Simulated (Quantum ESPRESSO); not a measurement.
Quantum ESPRESSO 7.5, DFT, PBE, plane waves, SSSP 1.1.2 efficiency PBE: W(110) slab of 7 layers, 1x1, atoms displaced (W7), unrelaxed, 7 atoms. Basis and mesh were picked for this test and aren't claimed converged.

```json
{
  "cell": "3.17, 2.74, 25.43 Å; 90, 90, 54.7°",
  "distance_to_the_nearest_atom": "2.54 to 2.74 Å",
  "task": "scf",
  "k mesh": "5×6×1",
  "ecutwfc": "45 Ry",
  "ecutrho": "360 Ry",
  "occupations": "smearing",
  "smearing": "mv",
  "degauss": "0.02 Ry",
  "conv_thr": "7e-09 Ry",
  "tprnfor": "true",
  "tstress": "false",
  "k-point pools (-nk)": "8",
  "diagonalization": "david (default)",
  "k-points computed": "28",
  "bands": "59",
  "electrons": "98",
  "G-vectors of the density": "140185",
  "FFT grid": "40×32×300"
}
```

One run each.

All on 8 ranks. Base settings, kept where nothing else is said: mixing_mode = plain (default), mixing_beta = 0.7 (default), mixing_ndim = 8 (default). The settings tried:
- mixing_mode = TF, mixing_beta = 1
- the base settings
- mixing_mode = TF, mixing_beta = 0.1
- mixing_mode = local-TF, mixing_beta = 0.1
- mixing_beta = 0.2
- mixing_mode = TF, mixing_beta = 0.2
- mixing_beta = 1
- mixing_mode = TF, mixing_beta = 0.4
- mixing_mode = local-TF
- mixing_mode = local-TF, mixing_beta = 0.2
- mixing_mode = local-TF, mixing_beta = 0.4
- mixing_mode = TF
- mixing_ndim = 2
- mixing_beta = 0.1
- mixing_beta = 0.4

Which settings need the fewest SCF iterations, which the most, and do any fail to converge?

Fewest SCF iterations, with those close behind: mixing_mode = local-TF (13); mixing_mode = local-TF, mixing_beta = 0.4 (16). Most among those that reach the base run's result: mixing_mode = TF, mixing_beta = 0.1 (61). No count from: mixing_ndim = 2 (unfinished when stopped at the time that we allowed, after 19 SCF iterations). All the others converged.

```
setting                                    SCF iterations        end
-----------------------------------------  --------------  ---------
mixing_mode = local-TF                                 13  converged
mixing_mode = local-TF, mixing_beta = 0.4              16  converged
mixing_mode = local-TF, mixing_beta = 0.2              19  converged
mixing_beta = 0.2                                      21  converged
mixing_mode = local-TF, mixing_beta = 0.1              23  converged
mixing_beta = 0.1                                      25  converged
mixing_mode = TF                                       25  converged
mixing_beta = 0.4                                      26  converged
the base settings                                      29  converged
mixing_mode = TF, mixing_beta = 0.4                    29  converged
mixing_mode = TF, mixing_beta = 1                      29  converged
mixing_beta = 1                                        30  converged
mixing_mode = TF, mixing_beta = 0.2                    51  converged
mixing_mode = TF, mixing_beta = 0.1                    61  converged
```

2 planned settings were not run, for want of time.
